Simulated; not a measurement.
```
Au
1.0
    2.91333     0.00000     0.00000
   -1.45666     2.52302     0.00000
    0.00000     0.00000    26.88533
Au
11
Direct
  0.00000   0.00000   0.99957
  0.33333   0.66667   0.09035
  0.00000   0.00000   0.18146
  0.33333   0.66667   0.27251
  0.00000   0.00000   0.36356
  0.33333   0.66667   0.45462
  0.00000   0.00000   0.54567
  0.33333   0.66667   0.63672
  0.00000   0.00000   0.72783
  0.33333   0.66667   0.81861
  0.66667   0.33333   0.90909
```

Computed with PBE (plane waves to 420 eV, PAW). Scalar-relativistic, without spin–orbit coupling. Its k-point mesh 27×27×4, Fermi–Dirac width 0.1 eV.

Q: This stack holds a planar fault. Which, and at what energy?

A: 1 × E fault in 2H of Au (in a parent form that need not be the stable one), layers chhhhhhhhcc; about -25 mJ/m² each.
